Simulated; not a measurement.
**The (113) surface of germanium, 1 pair of surface atoms bonded, Si on the surface atoms and those under them, H on every dangling bond (bottom of the slab: bonded like the top but all Ge, without Si, H on every dangling bond, free)**

These are PBE (plane waves to 420 eV, PAW) values and carry that method's errors.

Set-up: 36 atoms, 13.7 Å thick at the start with caps and adatoms (thin: gaps and levels are the slab's own); mesh 4x4x1; 0.025 eV smearing; dipole correction on; 4 atoms held, the rest relaxed; no symmetry held; no spin, no spin-orbit, no U. It is one candidate, not shown to be the stable structure of the face.

The gap of the slab on its k-mesh comes out as 0.86 eV and the highest filled level below the top vacuum level comes out as 4.79 eV. The energy released by relaxation is 1.56 eV and the cost is around 10 core-minutes (rough).
